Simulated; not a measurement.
Data:

```
CELL_PARAMETERS angstrom
      0.00000     1.97275     1.96288
      1.97275     0.00000     1.96288
      1.97275     1.97275     0.00000
ATOMIC_POSITIONS crystal
  Pd 0.00000 0.00000 0.00000
```

No spin polarisation.

Calculations: PBE, PAW, 420 eV (spin-orbit coupling left out). Settings: 29×29×29 k-points, 0.1 eV Fermi–Dirac smearing.

Question: Predict the band gap.

Answer: Zero.

Question: Estimate the stress (xx, yy, zz, yz, xz, xy; compression positive).

Answer: (0.8, 0.8, 1.0, 0.0, 0.0, 0.0) GPa.

Question: What is the computed space group?

Answer: I4/mmm (No. 139).

The cells carry an imposed strain or load. No phonon test of stability was made. All final runs are without spin polarisation. The cell was made from Pd in the fcc (Cu type) structure (space group Fm-3m, No. 225) by this change: uniaxial strain ε_zz = −0.50 %.
